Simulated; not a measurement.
## A computed series for TaN: response to strain

Base system: TaN in the rock salt structure (space group Fm-3m, No. 225; a = 4.416 Å; relaxed with 0.1 eV smearing). Axes: x, y, z lie along the cube axes.

Strains are applied to the cell and any free atomic positions relax; under biaxial strain the out-of-plane vector relaxes too; under stress the whole cell relaxes.

Computed with PBE (plane waves to 420 eV, PAW, spin-orbit coupling left out), earlier PAW set.

Candidates:
(a) biaxial strain +1.21 %, plane normal [110], relaxed out of plane
(b) isotropic strain +3.78 %
(c) uniaxial stress, 8 GPa tension along x
(d) biaxial strain −0.66 %, plane normal [001], relaxed out of plane

Notes on the quantities. energy relative to the base: free energy F.

### Question
Order them by energy relative to the base, lowest first.

### Answer
(d) biaxial strain −0.66 %, plane normal [001], relaxed out of plane (+2.4 meV/atom), (c) uniaxial stress, 8 GPa tension along x (+3.6 meV/atom), (a) biaxial strain +1.21 %, plane normal [110], relaxed out of plane (+4.7 meV/atom), (b) isotropic strain +3.78 % (+125 meV/atom)

A biaxial case was relaxed in a doubled cell and then solved in the primitive one. Beyond what the load breaks, stability against distortions was not tested. The final runs are not spin-polarised. This is not the structure that TaN has at room temperature and ambient pressure.

The program is a first-principles code.
